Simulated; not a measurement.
Take ZrC in the rock salt structure (space group Fm-3m, No. 225; relaxed with 0.1 eV smearing) as the base.

```
CELL_PARAMETERS angstrom
      0.00000     2.35441     2.35441
      2.35441     0.00000     2.35441
      2.35441     2.35441     0.00000
ATOMIC_POSITIONS crystal
  Zr 0.00000 0.00000 0.00000
  C  0.50000 0.50000 0.50000
```

Cartesian axes are those of the cell as printed.

Calculations: PBE/PAW, scalar-relativistic without spin-orbit coupling.

For the base:

The pressure comes out as 0.0 GPa.

One thing is altered: compressive biaxial strain of 0.83 % in the plane normal to [111], as in epitaxy on a mismatched substrate; the out-of-plane cell vector and the atoms relax.

Task: What happens to the out-of-plane strain?

Result: The out-of-plane strain comes out as +0.47 %.

Task: What does the calculation give for the pressure after the change?

Result: The pressure (mean of the normal stresses, compression positive) goes from zero to 2.7 GPa.

Task: Estimate the effect on the energy relative to the base.

Result: The energy grows by 2.7 meV/atom.

No phonon test of stability was made. The final runs are not spin-polarised.
